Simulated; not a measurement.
The reference is CsSnI3 in the cubic perovskite structure (space group Pm-3m, No. 221).

```xyz
5
Lattice="6.2713 0.0000 0.0000 0.0000 6.2713 0.0000 0.0000 0.0000 6.2713" Properties=species:S:1:pos:R:3 pbc="T T T"
Cs     0.0000     0.0000     0.0000
Sn     3.1357     3.1357     3.1357
I      3.1357     0.0000     3.1357
I      0.0000     3.1357     3.1357
I      3.1357     3.1357     0.0000
```

Cartesian axes are those of the cell as printed.

Level of theory: PBE, no spin-orbit coupling.

Base values:

```
Property                          Value
-----------------------------  --------
Band gap                        0.45 eV
Shortest interatomic distance   3.136 Å
Pressure                       1.1 kbar
```

The change: uniaxial strain ε_zz = −1.80 %, all other strain components held at zero; the atoms relax in the strained cell.

How does this affect the band gap, shortest interatomic distance, pressure and energy relative to the base?

The band gap drops by 0.12 eV, from 0.45 eV to 0.33 eV; the shortest interatomic distance falls by 0.0564 Å, from 3.136 Å to 3.079 Å; the pressure (mean of the normal stresses, compression positive) grows by 3.1 kbar to 4.2 kbar; the energy grows by 2.6 meV/atom.

Spin-orbit coupling, missing from the scalar runs, can matter with I. Stability against distortions was not tested. Many cubic perovskites are stable only at high temperature; tilts and polar distortions were not tested.
